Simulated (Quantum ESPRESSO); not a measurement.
A self-consistent single point of a (001) slab of Ag (cut from a parent of space group no. 225; 4 atoms in the cell) with Quantum ESPRESSO.

Method: PW91, PSlibrary PAW (PBE) pseudopotentials (plane waves; Quantum ESPRESSO).

```
CELL_PARAMETERS angstrom
      2.86710     0.00000     0.00000
     -2.86710     2.86710     0.00000
      0.00000     0.00000    18.15660
ATOMIC_POSITIONS crystal
  Ag 0.00000 0.00000 0.44349
  Ag 0.00000 0.50000 0.33046
  Ag 0.00000 0.00000 0.66954
  Ag 0.00000 0.50000 0.55651
```

Reference input (self-consistent single point, DFT, PBEsol, plane waves, PSlibrary PAW (PBE) pseudopotentials): ecutwfc = 50 Ry; ecutrho = 300 Ry; occupations = smearing; smearing = mp; degauss = 0.0099958 Ry; input_dft = pbesol; potentials = {Ag: Ag.pbe-n-kjpaw_psl.1.0.0.UPF}; K_POINTS = automatic 9 9 1 0 0 0; tefield = true; dipfield = true; edir = 3; emaxpos = 0.97. This run's input differs from it in these lines:

```diff
@@ -18,3 +18,3 @@
     degauss = 0.0099958
-    input_dft = 'pbesol'
+    input_dft = 'pw91'
     edir = 3
```

Output (repeated stretches shortened):

```
     Self-consistent Calculation

     iteration #  1     ecut=    50.00 Ry     beta= 0.30

     Threshold (ethr) on eigenvalues was too large:
     Diagonalizing with lowered threshold

     negative rho (up, down):  1.702E-05 0.000E+00

     Adding external electric field

     Computed dipole along edir(3) :
        Dipole                0.0040 Ry au,          0.0102 Debye
        Dipole field          0.0001 Ry au,

        Potential amp.       -0.0033 Ry
        Total length         32.5955 bohr

     total energy              =   -1427.75612948 Ry
     estimated scf accuracy    <       0.07892416 Ry

   [... lines left out ...]
        Dipole                0.0000 Ry au,          0.0000 Debye
        Dipole field          0.0000 Ry au,

        Potential amp.       -0.0000 Ry
        Total length         32.5955 bohr

     total energy              =   -1427.77657548 Ry
     estimated scf accuracy    <          1.0E-11 Ry

     iteration # 17     ecut=    50.00 Ry     beta= 0.30

     Adding external electric field

     Computed dipole along edir(3) :
        Dipole                0.0000 Ry au,          0.0000 Debye
        Dipole field          0.0000 Ry au,

        Potential amp.       -0.0000 Ry
        Total length         32.5955 bohr
     End of self-consistent calculation

     the Fermi energy is     3.5573 ev

!    total energy              =   -1427.77657545 Ry
     estimated scf accuracy    <          3.3E-13 Ry
     smearing contrib. (-TS)   =      -0.00013650 Ry
     internal energy E=F+TS    =   -1427.77643895 Ry

     electric field correction =       0.00000000 Ry

     convergence has been achieved in  17 iterations

     Forces acting on atoms (cartesian axes, Ry/au):

     atom    1 type  1   force =     0.00000002    0.00000001   -0.00422599
     atom    2 type  1   force =    -0.00000004    0.00000001   -0.00799578
     atom    3 type  1   force =     0.00000001   -0.00000001    0.00799604
     atom    4 type  1   force =     0.00000001   -0.00000001    0.00422573

     Total force =     0.012790     Total SCF correction =     0.000001

   JOB DONE.
```

The run converged in 17 iterations. Against the reference run the largest force, on the outer atoms in both, goes from 0.155 eV/Å pointing into the slab to 0.206 eV/Å pointing out of it: the change of functional reverses its direction.

The starting cell comes from a database of computed structures (which also holds hypothetical and non-ambient phases and stackings), without a prior relaxation at this level. The slab is cut from that crystal, and its faces are unrelaxed. Its lattice was rescaled in the plane by a random factor within 2.5 % of one.

Cost on one core of a shared machine: roughly 3 min.
